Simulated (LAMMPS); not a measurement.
Size series of Si (diamond structure), shape film, axis or normal [111], heated in steps at 2.5e+12 K/s, fast enough to overshoot.

Computed with classical MD, pair style tersoff, file SiCGe.tersoff (SiCGe.tersoff-Si(D)-Ge), run in LAMMPS.

```json
[
 {"atoms": "384", "melting temperature": "about 2660 K (steps of 51 K)"},
 {"atoms": "768", "melting temperature": "about 2910 K (steps of 51 K)"},
 {"atoms": "1152", "melting temperature": "about 2910 K (steps of 51 K)"}
]
```
